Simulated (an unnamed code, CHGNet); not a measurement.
For MoSi2 (P6₂22, No. 180, 9 atoms in the cell; start mp-8938; a measured phase of this formula has another space group), the machine-learned potential CHGNet 0.3.0 (trained on PBE and PBE+U data) gives:

| Quantity | Value |
|---|---|
| equilibrium lattice constant a | 4.609 Å |
| c axis length | 6.650 Å |

Problem. What does r²SCAN+rVV10 (unnamed code, plane waves, PAW) give for the same quantities?

Solution. 
- lattice constant a: 4.577 Å (shrinks by 0.7 %)
- lattice parameter c: 6.569 Å (drops by 1.2 %)

Changes are worked out from the printed values.

Unless a cell is named, each level is at its own relaxed cell (CHGNet 0.3.0 13.59, r²SCAN+rVV10 13.24 Å³/atom).

Caveats: the relaxation could not lower the start's symmetry, so the cell can be a saddle point above a distorted one (CHGNet 0.3.0). The unnamed code's density-functional and Hartree–Fock values are scalar-relativistic unless marked +SOC, with PAW data made under PBE.

A start named mp-… is a Materials Project structure, which need not be a measured phase.
